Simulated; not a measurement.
## Mg(Al,Ga)2O4: AlGa7Mg4O16

A 28-atom cell of Mg(Al,Ga)2O4 started in the normal spinel structure (Mg on the tetrahedral sites, Al and Ga on the octahedral ones; real MgGa2O4 is largely inverse, so this Ga-rich cell is a hypothetical ordering), octahedral site fractions Al 0.125, Ga 0.875, short-range order -0.14 in the first shell of the mixed sites (0 is random, a negative value favours unlike neighbours), space group P2/m at the end, an ordered arrangement that its symmetry holds.

Values marked by level come from PBE (plane waves to 420 eV, PAW); HSE06 (plane waves to 420 eV, PAW). Geometries and values that name no level are of the first. Scalar-relativistic, without spin–orbit coupling; PBE gaps are too small against experiment. Its k-point mesh 4×4×3, Fermi–Dirac width 0.01 eV. HSE06 ran on meshes of its own (3×3×2); its edges and gaps are taken over the mesh and over extra points off it, mostly where PBE has its edges.

| Quantity | Value |
|---|---|
| volume per atom | 10.64 Å³ |
| Ga–O bonds | 2.021 Å on average, from 2.010 to 2.036 (42) |
| Mg–O bonds | 1.988 Å on average, from 1.981 to 1.991 (16) |
| Al–O bonds | 1.953 Å on average, from 1.948 to 1.956 (6) |
| PBE gap over the mesh and a search of the zone | 3.23 eV |
| HSE06 gap (3×3×2 mesh) | 4.88 eV |

```
CELL_PARAMETERS angstrom
      0.00000    -4.21397    -4.21397
     -0.01223    -4.20164     4.20164
     -8.41593    -0.01222     0.01222
ATOMIC_POSITIONS crystal
  Mg 0.00000 0.49997 0.74789
  Mg 0.50000 0.00050 0.25178
  Mg 0.50000 0.49950 0.99822
  Mg 0.00000 0.00003 0.50211
  Ga 0.74953 0.49705 0.37691
  Ga 0.25047 0.00295 0.87309
  Ga 0.00000 0.25000 0.12500
  Ga 0.50000 0.75000 0.62500
  Ga 0.00000 0.75000 0.12500
  Al 0.50000 0.25000 0.62500
  Ga 0.25047 0.49705 0.37691
  Ga 0.74953 0.00295 0.87309
  O  0.77107 0.49968 0.13644
  O  0.27731 0.00851 0.63381
  O  0.27731 0.49149 0.61619
  O  0.77107 0.00032 0.11356
  O  0.50000 0.23238 0.85616
  O  0.00000 0.72664 0.36639
  O  0.00000 0.22926 0.88597
  O  0.50000 0.72601 0.38681
  O  0.22893 0.49968 0.13644
  O  0.72269 0.00851 0.63381
  O  0.72269 0.49149 0.61619
  O  0.22893 0.00032 0.11356
  O  0.50000 0.77399 0.86319
  O  0.00000 0.27074 0.36403
  O  0.00000 0.77336 0.88361
  O  0.50000 0.26762 0.39384
```
